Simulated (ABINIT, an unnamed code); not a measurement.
An ABINIT input for a self-consistent single point of MgSc (Pm-3m, 2 atoms in the cell) (DFT, LDA (PW92), plane waves, PAW (JTH v2.0 LDA PAW)):

```
# MgSc, JTH v2.0 LDA PAW
pp_dirpath "./"
pseudos "Mg.LDA_PW-JTH.xml, Sc.LDA_PW-JTH.xml"
acell 6.9295123154 6.9295123154 6.9295123154
rprim
         1.0000000000    0.0000000000    0.0000000000
         0.0000000000    1.0000000000    0.0000000000
         0.0000000000    0.0000000000    1.0000000000
natom 2
ntypat 2
znucl 12 21
typat 1 2
xred
         0.0000000000    0.0000000000    0.0000000000
         0.5000000000    0.5000000000    0.5000000000
ecut 30
pawecutdg 60
pawxcdev 0
occopt 3
tsmear 0.1 eV
nband 16
kptopt 1
ngkpt 12 12 12
nshiftk 1
shiftk 0 0 0
nstep 60
tolvrs 1.0e-11
prtwf 0
prtden 0
```

Translate this input to the unnamed code.

One input that does it (others would too):

Unnamed-code input:
```yaml
# MgSc
crystal:
  lattice:
    - [3.666940, 0.000000, 0.000000]
    - [0.000000, 3.666940, 0.000000]
    - [0.000000, 0.000000, 3.666940]
  atoms:
    - { symbol: Mg, position_ang: [0.000000, 0.000000, 0.000000] }
    - { symbol: Sc, position_ang: [1.833470, 1.833470, 1.833470] }
basis:
  ecutwfc: 420.0 eV
kpoints:
  mp_grid: { grid: [12, 12, 12] }
hamiltonian:
  xc: lda
  pseudopotentials: { paw: { folder: ./paw }, kind: paw }
scf:
  occupations: { method: fermi_dirac, width: 0.1 eV }
output:
  forces: true
  eigenvalues: true
  stress: true
```

Basis, cutoffs, solver keys and any potentials are the target program's own. This input uses DFT, LDA (PW92), plane waves, PAW files made with PBE. LDA parametrisations can differ slightly between programs. Both were run: pressure -5.54 GPa in ABINIT and -5.59 in the unnamed code. The unnamed code's pressure is the one without its finite-basis correction.

On ABINIT: the starting cell comes from a database of computed structures (which also holds hypothetical and non-ambient phases and stackings), without a prior relaxation at this level. Its lattice was rescaled by a random factor within 2.5 % of one. With a pressure of about -6 GPa the cell is away from its equilibrium volume at this level.

On the unnamed code: the starting cell comes from a database of computed structures (which also holds hypothetical and non-ambient phases and stackings), without a prior relaxation at this level. Its lattice was rescaled by a random factor within 2.5 % of one. With a pressure of about -6 GPa the cell is away from its equilibrium volume at this level.
